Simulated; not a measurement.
# Several settings converged on the (111) slab of Sr (cut from a parent of space group no. 225; 3 atoms in the cell)

```xyz
3
Lattice="4.2863 0.0000 0.0000 2.1432 3.7121 0.0000 0.0000 0.0000 20.9995" Properties=species:S:1:pos:R:3 pbc="T T T"
Sr     0.0000     0.0000     7.0000
Sr     2.1432     1.2374    10.4997
Sr     4.2863     2.4747    13.9995
```

Base method: PBE (plane waves, PAW).

Base settings: basis.ecutwfc = 420 eV; kpoints.mp_grid.grid = 8 8 1; hamiltonian.xc = pbe; hamiltonian.pseudopotentials = {kind: paw} (the program's default PAW files); scf.occupations.method = fermi_dirac; scf.occupations.width = 0.1 eV.

The count of work is k-points × plane waves × bands × iterations; it is no time. 

**The vacuum**

The mesh stays at the base's, so the ladder's end is converged at best in this setting alone.

Only quantities that move along the ladder and can be compared are tabulated.

```csv
vacuum between outermost atoms (Å),free energy less the last step's (meV/atom),largest difference of a force vector from the last step's (eV/Å),count of work / last
3.0,-219.33,0.526,0.27
4.0,-248.12,0.318,0.26
5.0,-143.09,0.291,0.32
6.0,-64.52,0.137,0.40
7.0,-23.59,0.041,0.43
8.0,-6.94,0.001,0.40
10.0,-0.40,0.004,0.46
12.0,0.06,0.001,0.51
14.0,0.03,0.000,0.56
17.0,0.00,0.000,0.65
20.0,0.00,0.000,0.73
25.0,0.00,0.000,0.86
30.0,0.00,0.000,1.0
```

Smallest vacuum between outermost atoms (Å) that holds the forces within 0.02 eV/Å of the last step, with all finer ones: 8.0, at 0.40 of the last step's count of work; the step before is off by 0.041 eV/Å.

Smallest vacuum between outermost atoms (Å) that holds the free energy within 5 meV/atom of the last step, with all finer ones: 10.0; the step before is off by 6.9 meV/atom.

**The k-point mesh**

Only quantities that move along the ladder and can be compared are tabulated.

```csv
kpoints.mp_grid.grid,free energy less the last step's (meV/atom),largest difference of a force vector from the last step's (eV/Å),count of work / last
2 2 1,36.60,0.293,0.036
3 3 1,38.53,0.046,0.054
4 4 1,-9.29,0.035,0.071
5 5 1,2.09,0.026,0.089
6 6 1,3.23,0.003,0.12
7 7 1,-0.68,0.011,0.14
8 8 1,-1.17,0.007,0.18
9 9 1,0.94,0.000,0.21
10 10 1,-0.20,0.003,0.25
12 12 1,0.09,0.001,0.34
14 14 1,-0.13,0.000,0.43
17 17 1,-0.01,0.000,0.59
19 19 1,-0.01,0.000,0.71
23 23 1,0.00,0.000,1.0
```

Coarsest kpoints.mp_grid.grid that holds the forces within 0.005 eV/Å of the last step, with all finer ones: 9 9 1, at 0.21 of the last step's count of work; the step before is off by 0.007 eV/Å.

Coarsest kpoints.mp_grid.grid that holds the free energy within 0.5 meV/atom of the last step, with all finer ones: 10 10 1, at 0.25 of the last step's count of work; the step before is off by 0.94 meV/atom.

**The plane-wave cutoff**

The mesh stays at the base's, so the ladder's end is converged at best in this setting alone.

Only quantities that move along the ladder and can be compared are tabulated.

| basis.ecutwfc | free energy less the last step's (meV/atom) | count of work / last |
|---|---|---|
| 210 eV | 244.80 | 0.12 |
| 250 eV | 39.13 | 0.16 |
| 295 eV | 3.63 | 0.21 |
| 355 eV | 0.45 | 0.28 |
| 420 eV | 0.15 | 0.35 |
| 505 eV | 0.08 | 0.47 |
| 630 eV | 0.02 | 0.65 |
| 840 eV | 0.00 | 1.0 |

Coarsest basis.ecutwfc that holds the free energy within 1 meV/atom of the last step, with all finer ones: 355 eV, at 0.28 of the last step's count of work; the step before is off by 3.6 meV/atom.

On the base run: the starting cell has typed, rounded lattice constants, without a prior relaxation at this level. The slab is cut from that crystal, and its faces are unrelaxed. Its lattice was rescaled by up to half a per cent.

Keys are those of the program.
